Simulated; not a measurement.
(Zn,Hg)S alloys, zinc blende start, 32-atom cells

Cells and atoms relaxed. Order is of the mixed sites (0 random, negative unlike neighbours favoured); cells of high symmetry are ordered arrangements. Sheared cells and those that changed their type are left out. Enthalpies are against end members in the zinc blende type. The zinc blende type need not be the stable form of HgS, so that mixing against the stable forms can cost more.

Calculation: PBE (plane waves to 420 eV, PAW). Spin–orbit coupling is left out; with elements this heavy it can move edges by tenths of an eV.

```tsv
site fractions	space group	order in the first shell	volume (Å³/atom)	mixing enthalpy (meV a site of the first mixed sublattice)	PBE gap (eV)
(1) Zn 0.875, Hg 0.125	Fmm2	-0.05	20.89	18	1.51
(2) Zn 0.938, Hg 0.062	I-43m	-0.07	20.57	10	1.76
(3) Zn 0.938, Hg 0.062	I-43m	-0.07	20.57	10	1.76
(4) Zn 0.938, Hg 0.062	I-43m	-0.07	20.57	10	1.76
```
